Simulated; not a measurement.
An input for In-slab alone, frozen as in the stack:

Input:
```yaml
crystal:
  lattice:
    - [3.153981829, 0.0, 0.0]
    - [-1.576990914, 2.731428387, 0.0]
    - [0.0, 0.0, 32.161]
  atoms:
    - { symbol: In, position: [0.666666667, 0.333333333, 0.464513405] }
    - { symbol: In, position: [0.0, 0.0, 0.555579205] }
    - { symbol: In, position: [0.333333333, 0.666666667, 0.645335898] }
    - { symbol: In, position: [0.666666667, 0.333333333, 0.736388962] }
  symmetry: { detect: true }
basis:
  ecutwfc: 420
  ecutrho_ratio: 4
  xc_grid: 2
kpoints:
  mp_grid: { grid: [15, 15, 1] }
hamiltonian:
  xc: pbe
  dispersion: d3bj
  pseudopotentials: { kind: paw }
scf:
  n_extra_bands: 16
  occupations: { method: fermi_dirac, width: 0.05 }
output:
  forces: true
  eigenvalues: true
efield:
  axis: 3
  dipole_correction: true
```

The numbers are results of PBE+D3(BJ) (plane waves to 420 eV, PAW), not measurements. Spin–orbit coupling is left out. Its k-point mesh 15×15×1, Fermi–Dirac width 0.05 eV. A dipole correction is on.

Q: What does the end of the output print (band table and long remarks left out, numbers rounded to eight decimals)?

A: 
```
SCF converged after 6 iterations
Free energy (F): -22391.985893 eV
Harris-Foulkes:  -22391.985893 eV  (|F-HF|=7.98e-8)
Internal energy: -22391.967219 eV  (E = F + TS)
E sigma→0 (E₀):  -22391.976556 eV
Entropy (-TS):   -0.018674 eV (-4.668 meV/atom)
Fermi energy:    1.494111 eV
Dipole field:    D = 0.000012 V/Å  (p = 0.000018 e·Å, saw-weighted, corrected)
Work function:   Φ+ = 3.8507 eV   Φ− = 3.8511 eV
Levels:          The Fermi level and band energies are counted from a zero that moves with the ramp; work functions are not
--- Per-component energies (eV) ---
  E_band       = -551.148755
  E_kinetic    = 966.818754
  E_local      = -67864.249504  (includes V_loc(G=0)·N_el)
  E_nonlocal   = 1464.191235
  E_hartree    = 33239.146232
  E_xc         = -864.372427
  E_vxc        = -400.405124  (∫ρ·V_xc dr)
  E_paw        = -16608.510915  (= ΣΔE_a)
  E_vpaw       = -1195.790099  (= ΣTr[D̂ρ^β])
  E_aug_tail   = 0.000103  (compensation charges beyond the density's cutoff)
  E_efield     = 0.000000  (sawtooth field / dipole correction)
  E_vefield    = 0.000000  (∫n·V_field dr)
  E_ewald      = 27276.118799
  E_disp       = -1.109497  (pairwise vdW)
  E_smearing   = -0.018674  (= −TS)
  E_closure    = 0.000000  (closes the sum)
  Σ components = -22391.985893   (vs F -22391.985893, Δ=0.00e0)
--- Forces (eV/Å), atoms counted from 1 ---
  atom   1  In    0.00000000    0.00000000     0.01768045
  atom   2  In    0.00000000    0.00000000    -0.02287942
  atom   3  In    0.00000000     0.00000000     0.02243496
  atom   4  In     0.00000000     0.00000000    -0.01723746
  max |Σ_I F_I| component: 1.47e-6 eV/Å
```

Cost: very roughly 29 core-seconds.
